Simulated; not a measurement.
Consider AlAs in the zinc blende structure (space group F-43m, No. 216; a = 5.674 Å). Axes: x, y, z lie along the cube axes.

One thing is altered: tensor shear ε_xy = −1.81 % (engineering shear γ = -0.0362), atoms relaxed at fixed cell.

Levels (PAW, earlier PAW set): PBEsol (420 eV, without spin-orbit coupling); r2SCAN (500 eV, without spin-orbit coupling).

The geometry is relaxed with PBEsol.

- PBEsol gap character: indirect, Γ → X
- PBEsol lowest conduction level above the VBM at special points: X 1.11 eV; T 1.18 eV; Γ 1.71 eV; R 1.74 eV
- PBEsol smallest direct gap: 1.71 eV

Problem. Predict the gap character, lowest conduction level above the VBM at special points and smallest direct gap from r2SCAN.

Solution. The gap character remains indirect, Γ → X; the lowest conduction level above the VBM at special points goes from X 1.11 eV; T 1.18 eV; Γ 1.71 eV; R 1.74 eV to X 1.57 eV; T 1.64 eV; Γ 2.43 eV; R 2.29 eV; the smallest direct gap grows by 0.714 eV to 2.43 eV.

Single points use the geometry relaxed with PBEsol. The cells carry an imposed strain or load. No phonon test of stability was made. Labels are those of the standard path for the cell's own space group.
